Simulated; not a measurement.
Ge: energy against volume

Ge (diamond, Fd-3m, 22.860 Å³/atom at rest, cube axes along x, y and z) under an equal strain ε along all three axes. PBEsol in a plane-wave DFT program (PAW, default set), 420 eV, 14×14×14 Γ-centred mesh, Fermi-Dirac smearing 0.05 eV; ions are relaxed within the symmetry of each cell.

Here V stands for volume and E for E less E0.

```csv
volume (Å³/atom),E less E0 (meV/atom),pressure (GPa)
20.864,?,?
21.515,18.44,4.70
21.846,10.13,3.38
22.181,4.39,2.16
22.519,1.06,1.04
22.860,0.00,-0.01
23.204,1.11,-0.98
23.552,4.25,-1.87
23.904,9.31,-2.70
24.259,16.18,-3.46
```

Using the third-order Birch-Murnaghan form, a cubic in V^(-2/3), estimate the missing E at V = 20.864 from the other rows, showing the fit.

With u = V^(-2/3) - 0.1242, the rows have u = 0.0050724, 0.0037633, 0.0024716, 0.0012009, -0.0000493, -0.0012794, -0.0024932, -0.0036910, -0.0048695. Least squares gives E = 0.008 + 28.7·u + 699049·u² + 2283914·u³. Residuals (row less fit): 0.002, -0.008, 0.006, 0.005, -0.008, -0.001, 0.004, -0.001, 0.000; standard error 0.007 (degrees of freedom: 5). Its minimum lies at u = -0.0000205, so V0 = (0.1241795)^(-3/2) = 22.85. There d²E/du² = 1398000 and d³E/du³ = 1.370e7, so B0 = (4/9) × 22.85^(-7/3) × 1398000 × 0.160218 = 67.2 GPa (the last factor turns the table's units into GPa). At the withheld row, u = 0.0077476, so E = 0.008 + 28.7 × 0.0077476 + 699049 × 0.0077476² + 2283914 × 0.0077476³ = 43.253 meV/atom. The calculation gives 43.37 meV/atom, 0.117 meV/atom above the prediction (0.3 % of the range of E in the table). The row lies outside the fitted rows, so this is an extrapolation. From the scatter of the fitted rows alone, a prediction at this place has a standard error of 0.032 meV/atom, so the miss is 3.7 times that.

This level leaves no gap over 0.05 eV at strain ε (in %) -0.50, 0.00, 0.50, 1.00, 1.50, 2.00, where the mesh may be coarse. Other structures, which can take over under pressure, weren't tried. Rows are the converged runs of the series near zero and its far end; series whose fitted rows scatter by over a few per cent of the range, as at a crossing or softening among them, aren't shown in this form.
